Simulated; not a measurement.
Method: r2SCAN (plane waves to 500 eV, PAW, scalar-relativistic without spin-orbit coupling).

One of the cells below gave these results:

The band gap is 0.07 eV, the gap character is indirect, L → Γ and the smallest direct gap comes out as 1.37 eV. The electron mass (principal values) comes out as 0.13 mₑ.

Cell A:

```xyz
2
Lattice="0.0000 2.3640 2.3640 2.3640 0.0000 2.3640 2.3640 2.3640 0.0000" Properties=species:S:1:pos:R:3 pbc="T T T"
O      0.0000     0.0000     0.0000
Cd     2.3640     2.3640     2.3640
```

Cell B:

```xyz
2
Lattice="0.0000 2.3198 2.3198 2.3198 0.0000 2.3198 2.3198 2.3198 0.0000" Properties=species:S:1:pos:R:3 pbc="T T T"
O      0.0000     0.0000     0.0000
Cd     2.3198     2.3198     2.3198
```

Cell C:

```xyz
2
Lattice="0.0000 2.3379 2.3379 2.3379 0.0000 2.3379 2.3379 2.3379 0.0000" Properties=species:S:1:pos:R:3 pbc="T T T"
O      0.0000     0.0000     0.0000
Cd     2.3379     2.3379     2.3379
```

Which cell is it?

Cell A, CdO in the rock salt structure (space group Fm-3m, No. 225), stretched at a pressure of −2 GPa. The others are the same phase compressed, B at 7 GPa and C at 3 GPa, and the gap widens with compression: cell B has band gap 0.19 eV and gap character indirect, L → Γ; cell C has band gap 0.14 eV and gap character indirect, L → Γ.

Masses are band curvatures over ±0.01 Å⁻¹ around the edge. Relaxations keep the symmetry of their start, so a distortion to a lower symmetry or another phase is not found. Gaps this small are within the error of the level of theory; whether a gap is open can change with it.

The program is a code for electronic structure.
